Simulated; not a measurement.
Surface: Si(100) 2x1 dimer surface, one row of 4 dimers, 5 layers, bottom layer H-capped and fixed, every top atom capped by H; cell 7.7 x 15.3 Å; two neighbouring H replaced by SH; about 5 Å thick over the host's atoms, 24 atoms held; the lower dihydride is canted and the layers over it are shifted sideways by a few tenths of an Å, alike in all states. Calculation: PBE-D3(BJ) (plane waves to 420 eV, PAW). Sampling: 2x1x1 k points. The slab states were run without spin polarisation. Results hold for this slab, coverage and mesh. Electronic energies at 0 K: ends relaxed, saddle points by climbing-image NEB or a search from the band's top, no zero-point energy. A partial Hessian shows a single imaginary mode at the top, within the atoms moved. The ends were relaxed from one prepared geometry each.

Elementary step: the surface fragment of GeH4 exchanges a second ligand with a neighbouring S-H group. It starts from the surface left by an earlier step (GeH4 exchanges a ligand with a surface S-H group and H2 forms), after H2 has left. Bonds to break: S(64)-H(65), Ge(a0)-H(a3). Bonds to form or keep: S(64)-Ge(a0), H(65)-H(a3).

Relaxed start, atoms near the reaction (the cell repeats along x and y; at the start S(64) and Ge(a0) are closest across the cell's edge in x, at 3.84 Å):

| atom | x (Å) | y (Å) | z (Å) |
|---|---|---|---|
| Si(5) | 1.055 | 6.396 | 6.392 |
| H(30) | 1.136 | 4.469 | 9.015 |
| Si(32) | 1.699 | 8.305 | 7.621 |
| Si(34) | 4.114 | 8.283 | 7.579 |
| Si(35) | 4.063 | 12.179 | 7.594 |
| Si(36) | 1.059 | 10.223 | 6.412 |
| Si(38) | 4.720 | 10.241 | 6.421 |
| H(60) | 1.138 | 12.142 | 9.019 |
| H(61) | 4.592 | 12.248 | 8.993 |
| S(62) | 4.902 | 7.804 | 9.537 |
| S(64) | 1.135 | 8.257 | 9.707 |
| H(65) | 2.430 | 8.016 | 10.088 |
| Ge(a0) | 5.368 | 9.772 | 10.521 |
| H(a2) | 6.000 | 9.369 | 11.861 |
| H(a3) | 4.063 | 10.557 | 10.728 |
| H(a4) | 6.357 | 10.545 | 9.638 |

Question: Is there a barrier, and what are it and the reaction energy?

Answer: Barrier 1.44 eV forward and 1.80 eV back, reaction energy -0.36 eV (the top comes from a saddle search started at the highest image of an unfinished band).

Question: How long are the bonds that change, at the top of the path?

Answer: 
```json
[
 {"pair": "S(64)-H(65)", "start (Å)": "1.37", "top (Å)": "1.91", "end (Å)": "3.35"},
 {"pair": "S(64)-Ge(a0)", "start (Å)": "3.84", "top (Å)": "3.20", "end (Å)": "2.25"},
 {"pair": "H(65)-H(a3)", "start (Å)": "3.09", "top (Å)": "0.93", "end (Å)": "0.75"},
 {"pair": "Ge(a0)-H(a3)", "start (Å)": "1.54", "top (Å)": "2.03", "end (Å)": "4.53"}
]
```
